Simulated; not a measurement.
Zinc-blende AlN (metastable; the stable phase is wurtzite) under load (space group I-4m2), the program with PBE with spin-orbit coupling, rigid bands. Condition of this run: biaxial stress in (001) of -4.5 GPa (compression positive) (the target of the relaxation). Band gap 3.11 eV, N_c = 6.29e18 cm⁻³ and N_v = 6.59e19 cm⁻³ at 300 K, conductivity masses along z (a = (0.00, 2.23, 2.14) Å; b = (2.23, 0.00, 2.14) Å; c = (2.23, 2.23, 0.00) Å) of 0.494 mₑ (electrons) and 1.07 mₑ (holes). Take k_BT = 0.02585 eV.

Problem. What thermal injection velocity √(2k_BT/πm) limits a ballistic channel along the direction named?

Solution. 7.65e6 cm/s for electrons and 5.20e6 cm/s for holes, a ratio of √(m_h/m_e) = 1.47, for dilute carriers.

Problem. Find the intrinsic carrier density and the intrinsic Fermi level.

Solution. n_i = √(N_c N_v) exp(−E_g/2k_BT) = 2.04e19 × exp(−60.15) = 1.5e-7 cm⁻³. The level lies (k_BT/2) ln(N_v/N_c) = 30 meV from mid-gap (positive towards the conduction band). Each 0.1 eV added to the gap lowers n_i by a factor of 6.9.

Problem. A film of it is 5 nm thick, with its normal along the direction named. Estimate the confinement energies in an infinite well.

Solution. ħ²π²/(2m t²) = 0.376 eV·nm²/(m/mₑ × t²) gives 30.4 meV for electrons and 14.1 meV for holes, so the gap would widen to about 3.15 eV. Finite barriers and nonparabolic bands lower this. The hole mass is a thermal average over valence bands that the strain splits: the topmost band is lighter along z, so its own shift in an infinite well is larger than this estimate.

Rigid bands with the computed gap, which PBE puts too low, so that the real n_i is far smaller; masses take one relaxation time for all states. Geometry: cell and atoms relaxed with PBEsol.
